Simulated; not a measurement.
# A computed series for SrHfO3: pressure series

The reference is SrHfO3 (space group I4/mcm, No. 140; a = 5.7143 Å, c = 8.2713 Å; a cell from a computed database, its experimental status unchecked).

Cell and atoms are relaxed at each pressure.

All numbers come from PBEsol, PAW, 420 eV (without spin-orbit coupling).

```csv
case,lattice parameter a,gap character,band gap,width of the top valence band
base,5.714 Å,direct at Γ,4.09 eV,0.43 eV
pressure −2 GPa,5.743 Å,–,4.07 eV,0.41 eV
pressure −1 GPa,5.728 Å,direct at Γ,4.08 eV,0.42 eV
pressure 1.8 GPa,5.690 Å,direct at Γ,4.10 eV,0.46 eV
pressure 4.2 GPa,5.658 Å,direct at Γ,4.11 eV,0.49 eV
pressure 9 GPa,5.601 Å,direct at Γ,4.13 eV,0.53 eV
pressure 18 GPa,5.508 Å,direct at Γ,4.15 eV,0.56 eV
pressure 30 GPa,5.405 Å,–,4.13 eV,0.59 eV
pressure 45 GPa,5.299 Å,"indirect, M → Γ",4.09 eV,0.66 eV
pressure 60 GPa,5.212 Å,"indirect, M → Γ",4.03 eV,0.71 eV
```

With Hf present, leaving out spin-orbit coupling can change the band edges. Load acts through the strain it causes; cell and atoms are relaxed under it. No phonon test of stability was made. No other phases were tried under pressure.
